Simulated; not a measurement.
Cost and result by functional for the adsorption energy of H on the 1x1 (110) surface of 3C silicon carbide (cut with top plane C + Si), one in a 2x2 cell, started at the site 'over Si at depth 1.5 Å', in the program (plane waves, PAW). Single points on the PBE structure, on one kind of machine; costs are rough ratios of the slab run's core time (references not counted) to the cheapest single point. r2SCAN's cost holds its higher cutoff (500 against 420 eV). Differences are taken against r2SCAN for comparison alone: no measured value is at hand, so the table doesn't rank accuracy.

Model: 49-atom slab, 7.7 Å thick at the start under the adsorbate (thin: gaps and levels are the slab's own), 3x3x1 mesh, Fermi-Dirac 0.01 eV, dipole correction, 24 atoms held, the rest relaxed; symmetry of the start imposed; spin-polarised, ending with about 0.1 μB a cell, a value that depends on the mesh; orders that need a larger cell were not tried, no spin-orbit, no U, no dispersion correction. The slab shows no gap on its mesh. At the end it is bonded to C. In PBE it is, or lies within 0.03 eV of, the lowest of the starts that converged. These notes are the PBE run's. RPBE: The program's check for a lower electronic state was not made. r2SCAN: The program's check for a lower electronic state was not made. Adsorption energies are against ½ H2(g). A negative adsorption energy means that the adsorbate is more stable on the surface than in its reference.

```
functional                     relative cost  adsorption energy (eV)  less r2SCAN (eV)
-----------------------------  -------------  ----------------------  ----------------
RPBE                                       1                   -1.17              0.00
r2SCAN                                     2                   -1.17              0.00
PBE (the relaxed run's value)              –                   -1.28             -0.11
```

The values span 0.11 eV, while the single points' costs differ by a factor of roughly 2. Differences are of unrounded values.

The program is a quantum-chemistry and plane-wave code.
